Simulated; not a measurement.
# What pressure 2.1 GPa does to AlP

Base system: AlP in the zinc blende structure (space group F-43m, No. 216; a = 5.4786 Å).

It is then changed as follows: a hydrostatic pressure of 2.1 GPa.

Computed with r2SCAN (PAW; 500 eV plane waves; spin-orbit coupling left out). Settings: 10×10×10 k-points, 0.05 eV Fermi–Dirac smearing.

| quantity | base | changed | shift |
|---|---|---|---|
| volume per atom | 20.56 Å³ | 20.10 Å³ | -0.452 Å³ |
| density | 2.34 g/cm³ | 2.39 g/cm³ | +0.05 g/cm³ |
| shortest interatomic distance | 2.372 Å | 2.355 Å | -0.0175 Å |
| enthalpy H = E + PV relative to the base's energy | – | +0.27 eV/atom | – |
| band gap | 1.93 eV | 1.89 eV | -0.04 eV |
| gap character | indirect, Γ → X | indirect, Γ → X | – |
| smallest direct gap | 3.91 eV | 4.10 eV | +0.19 eV |
| mean gap deformation potential ΔEg/Δln V | – | +1.8 eV | – |
| electron mass | 0.76 mₑ along k, 0.25 mₑ across (at X) | 0.74 mₑ along k, 0.25 mₑ across (at X) | – |
| hole mass (degenerate bands, along [100]) | 0.22, 0.54, 0.54 mₑ (at Γ) | 0.22, 0.53, 0.53 mₑ (at Γ) | – |
| valley order (the lowest conduction-band minima on the path, energy above the VBM, named in the base's zone) | X along ⟨100⟩ 1.93 eV; L along ⟨111⟩ 3.28 eV | X along ⟨100⟩ 1.89 eV; L along ⟨111⟩ 3.37 eV | – |

Final structure:

```
CELL_PARAMETERS angstrom
      0.00000     2.71908     2.71908
      2.71908     0.00000     2.71908
      2.71908     2.71908     0.00000
ATOMIC_POSITIONS crystal
  P  0.25000 0.25000 0.25000
  Al 0.00000 0.00000 0.00000
```

Load acts through the strain it causes; cell and atoms are relaxed under it. Effective masses come from finite differences of ±0.01 Å⁻¹. Along k means along the line from Γ to the band edge. No phonon test of stability was made. Tetrahedral semiconductors of this kind turn to denser phases somewhere between about 1 and 50 GPa; those were not computed, so compressed cells here can lie past the real transition.
